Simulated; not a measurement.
Input for (CsGeBr3)1/(CsCaBr3)1 cubic perovskite (001) superlattice on CsCaBr3 (CsGeBr3 and CsCaBr3 held in this type, which need not be the stable form; untilted and non-polar, as the cell's symmetry holds it, where a distortion can lie lower):

Input:
```yaml
crystal:
  lattice:
    - [5.77, 0.0, 0.0]
    - [0.0, 5.77, 0.0]
    - [0.0, 0.0, 11.3505031]
  atoms:
    - { symbol: Cs, position: [0.0, 0.0, 0.000116113] }
    - { symbol: Br, position: [0.5, 0.5, -0.001291711] }
    - { symbol: Ge, position: [0.5, 0.5, 0.24357832] }
    - { symbol: Br, position: [0.5, 0.0, 0.24357832] }
    - { symbol: Br, position: [0.0, 0.5, 0.24357832] }
    - { symbol: Cs, position: [0.0, 0.0, 0.487040527] }
    - { symbol: Br, position: [0.5, 0.5, 0.488448351] }
    - { symbol: Ca, position: [0.5, 0.5, 0.74357832] }
    - { symbol: Br, position: [0.5, 0.0, 0.74357832] }
    - { symbol: Br, position: [0.0, 0.5, 0.74357832] }
basis:
  ecutwfc: 500
  ecutrho_ratio: 4
  xc_grid: 4
kpoints:
  mp_grid: { grid: [4, 4, 2] }
hamiltonian:
  xc: r2scan
  dispersion: none
  pseudopotentials: { kind: paw }
scf:
  n_extra_bands: 11
  occupations: { method: fermi_dirac, width: 0.01 }
  convergence: { dr2_threshold: 0.000000001 }
output:
  eigenstates:
    kpoints:
      - [0, 0, 0]
      - [0, 0, 0.5]
      - [0.5, 0.5, 0]
      - [0.5, 0, 0]
      - [0, 0.5, 0]
    e_range: [-4, 6]
    localisation: true
  eigenvalues: true
```

Level of theory: r2SCAN (plane waves to 500 eV, PAW). No spin–orbit coupling. Its k-point mesh 4×4×2, Fermi–Dirac width 0.01 eV.

Q: Write the closing report of this run, without the band table and long remarks, to eight decimals at most.

A: 
```
SCF converged after 9 iterations
Free energy (F): -34270.751008 eV
Harris-Foulkes:  -34270.751008 eV  (|F-HF|=2.91e-11)
Internal energy: -34270.751008 eV  (E = F + TS)
E sigma→0 (E₀):  -34270.751008 eV
Fermi energy:    3.644114 eV
--- Per-component energies (eV) ---
  E_band       = -680.497543
  E_kinetic    = 1471.722609
  E_local      = -6090.716669  (includes V_loc(G=0)·N_el)
  E_nonlocal   = 953.011569
  E_hartree    = 2310.988702
  E_xc         = -2036.030523
  E_vxc        = -1225.855189  (∫ρ·V_xc dr)
  E_paw        = -26697.385584  (= ΣΔE_a)
  E_vpaw       = -475.130091  (= ΣTr[D̂ρ^β])
  E_aug_tail   = 0.000013  (compensation charges beyond the density's cutoff)
  E_vtau       = 64.492744  (kinetic-family band-sum trace: ∫τ·v_τ [+ j·A + Jᵃ·Aᵃ] dr)
  E_ewald      = -4180.185290
  E_core_change = -2.155835  (= ΣΔE_core)
  E_smearing   = 0.000000  (= −TS)
  E_closure    = 0.000000  (closes the sum)
  Σ components = -34270.751008   (vs F -34270.751008, Δ=0.00e0)
```

Cost: roughly 40 core-seconds.
